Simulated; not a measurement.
Start from BAs in the zinc blende structure (space group F-43m, No. 216; a = 4.768 Å).

Levels (PAW): PBEsol (420 eV, no spin-orbit coupling); HSE06 (420 eV, spin-orbit coupling left out).

Its gap is 1.08 eV with PBEsol and 1.82 eV with HSE06.

Now apply this change: a fraction x = 0.5 of the B sites is given to Ga, ordered in a cell of 8 atoms (starting symmetry I-42d) and fully relaxed.

With PBEsol the gap becomes 0.77 eV.

Task: If the HSE06 correction stayed the same, what would the HSE06 gap be, and what does the HSE06 run give?

Result: A rigid correction of +0.74 eV gives 1.51 eV. The HSE06 run gives 1.45 eV, so the correction itself changes by -0.06 eV.

Single points use the geometry relaxed with PBEsol. The hybrid gap comes from the SCF mesh plus the semilocal run's edge points and a few special points and is an upper bound. Each cell is one ordered arrangement of few atoms, which overstates ordering effects compared with a random alloy. Whether these cells are dynamically stable was not tested.
